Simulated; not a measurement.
How far PBE-D3(BJ) and r2SCAN+rVV10 part for TaS2, pressure 15 GPa

Take TaS$_{2}$ in the CdI2 type structure (space group P-3m1, No. 164; a = 3.3294 Å, c = 5.7862 Å; layered, stacked along the Cartesian z axis) as the base.

(Cell as relaxed with PBE-D3(BJ).)

Levels (PAW, earlier PAW set): PBE-D3(BJ) (420 eV, without spin-orbit coupling); r2SCAN+rVV10 (500 eV, spin-orbit coupling left out).

Each level relaxes its own structure.

| base | PBE-D3(BJ) | r2SCAN+rVV10 |
|---|---|---|
| volume per atom | 18.52 Å³ | 19.49 Å³ |
| lattice parameter a | 3.329 Å | 3.367 Å |
| band gap | zero | zero |

Modification: a hydrostatic pressure of 15 GPa.

```csv
quantity,PBE-D3(BJ),r2SCAN+rVV10
shortest interatomic distance,2.419 Å,2.420 Å
c/a ratio,1.660,1.660
```

The two agree on the c/a ratio. Neither level is exact; r2SCAN+rVV10 is the comparison here, not a measurement.

Load acts through the strain it causes; cell and atoms are relaxed under it. Stability against distortions was not tested. No other phases were tried under pressure. The final runs are not spin-polarised. An odd electron count without spin: TaS2.
